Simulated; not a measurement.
Take KZnF$_{3}$ in the cubic perovskite structure (space group Pm-3m, No. 221; a = 4.0523 Å) as the base. Axes: x, y, z lie along the cube axes.

Computed with PBEsol (PAW, no spin-orbit coupling).

The change: an isotropic linear strain of +3.00 %; the atoms relax in the strained cell.

Problem. Predict the stress tensor and what it implies for the stiffness.

Solution. Stress of the strained cell less that of the base (GPa, compression positive):
```
  -5.74    0.00    0.00
   0.00   -5.74    0.00
   0.00    0.00   -5.74
```

Then B = −ΔP/(ΔV/V₀) with ΔV/V₀ = 0.0927 gives secant stiffness values (nonlinear terms included at this strain): B ≈ 62 GPa.

As a check, the harmonic strain energy −½ V₀ Δσ:ε is 21 meV/atom; the computed energy rise is 24 meV/atom.

Stability against distortions was not tested. Many cubic perovskites are stable only at high temperature; tilts and polar distortions were not tested.
